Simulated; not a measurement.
**Element substitutions in CdS**

The reference is CdS in the wurtzite structure (space group P6_3mc, No. 186; a = 4.197 Å, c = 6.830 Å).

Each row replaces one element on all its sites; cell and atoms are relaxed.

The values are results of plane-wave PAW DFT at the PBE level (unnamed code 420 eV), no SOC, earlier PAW set, not measurements.

Candidates:
(a) Cd → Cu
(b) S → Pd
(c) S → Si
(d) S → P

Before the change:

```
Property            Value
---------------  --------
Volume per atom  26.04 Å³
```

Order them by volume per atom, highest first.

(c) S → Si (25.54 Å³), (b) S → Pd (25.31 Å³), (d) S → P (25.09 Å³), (a) Cd → Cu (17.73 Å³)

Stability against distortions was not tested. As relaxed here, CuS, CdPd, CdSi and CdP are hypothetical phases, not in the database extracts checked. The final runs are not spin-polarised. CdPd (to P6_3/mmc) and CdSi (to P6_3/mmc) changed shape or symmetry markedly on relaxing and may have left the parent's structure type.
